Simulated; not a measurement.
Surface energy of the (310) surface of fcc La in its 1x1 cell, outermost plane spacing 0.84 Å in the ideal cut, worked from total energies, which count from the potentials' own zero.

The numbers are results of PBEsol, at the PBE geometry (plane waves to 420 eV, PAW), not measurements.

Set-up: 13 atoms, 10.0 Å thick at the start (thin: gaps and levels are the slab's own); mesh 7x5x1; 0.1 eV smearing; dipole correction on; single point; on the structure that PBE left under its start's symmetry; no spin, no spin-orbit, no U.

| quantity | value |
|---|---|
| slab, La13 | -80091.1397 eV |
| bulk cell, La, on the slab's in-plane mesh | -6161.2533 eV |
| area of one face | 44.166 Å² |

Problem. What surface energy follows, as the mean over the slab's two faces?

Solution. the slab holds N = 13 bulk cells, so E(slab) − N·E(bulk) = 5.153 eV. Divided by 2A = 88.33 Å² this is 58.3 meV/Å², and with 1 eV/Å² = 16.02 J/m², γ = 0.93 J/m².
